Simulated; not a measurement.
The parent structure is Cs2AgBiBr6 (space group Fm-3m, No. 225).

```
CELL_PARAMETERS angstrom
      0.00000     5.73955     5.73955
      5.73955     0.00000     5.73955
      5.73955     5.73955     0.00000
ATOMIC_POSITIONS crystal
  Bi 0.00000 0.00000 0.00000
  Ag 0.50000 0.50000 0.50000
  Cs 0.25000 0.25000 0.25000
  Cs 0.75000 0.75000 0.75000
  Br 0.25134 0.74866 0.25134
  Br 0.25134 0.74866 0.74866
  Br 0.74866 0.25134 0.74866
  Br 0.74866 0.25134 0.25134
  Br 0.25134 0.25134 0.74866
  Br 0.74866 0.74866 0.25134
```

Cartesian axes are those of the cell as printed.

The values are results of PBE (PAW, scalar-relativistic without spin-orbit coupling), not measurements.

Before the change:

The band gap is 1.33 eV.

One thing is altered: tensor shear ε_xy = +2.00 % (engineering shear γ = 0.0400); the atoms relax in the strained cell.

**Question.** Estimate the effect on the band gap.

**Answer.** The band gap shrinks by 0.025 eV, from 1.33 eV to 1.30 eV.

**Question.** What happens to the largest internal atomic displacement?

**Answer.** The largest internal atomic displacement amounts to 0.020 Å.

**Question.** Predict the new energy relative to the base.

**Answer.** The energy grows by 1.3 meV/atom.

**Question.** How does this affect the stress?

**Answer.** The stress (xx, yy, zz, yz, xz, xy; compression positive) is (0.01, 0.01, -0.01, 0.00, 0.00, -0.27) GPa.

With Bi present, leaving out spin-orbit coupling can change the band edges. Stability against distortions was not tested.
